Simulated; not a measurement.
Base system: BeS in the zinc blende structure (space group F-43m, No. 216; a = 4.8761 Å). Axes: x, y, z lie along the cube axes.

Calculations: unnamed code, PBE, PAW, cutoff 420 eV, no spin-orbit coupling.

For the base:

The pressure comes out as 0.00 GPa and the volume per atom comes out as 14.49 Å³. The band gap is 3.15 eV.

Now apply this change: biaxial strain +2.00 %, plane normal [001], relaxed out of plane (Cartesian); in-plane vectors clamped, the third vector and the atoms free.

Problem. What happens to the hole mass?

Solution. The hole mass comes out as 0.34 mₑ out of plane, 0.57 mₑ in plane (at Γ).

Problem. What happens to the pressure?

Solution. The pressure (mean of the normal stresses, compression positive) goes from zero to -2.13 GPa.

Problem. Estimate the effect on the volume per atom.

Solution. The volume per atom goes up by 0.35 Å³, from 14.49 Å³ to 14.84 Å³.

Problem. How does this affect the band gap?

Solution. The band gap drops by 0.232 eV, from 3.15 eV to 2.91 eV.

Masses are band curvatures over ±0.01 Å⁻¹ around the edge. Whether these cells are dynamically stable was not tested.
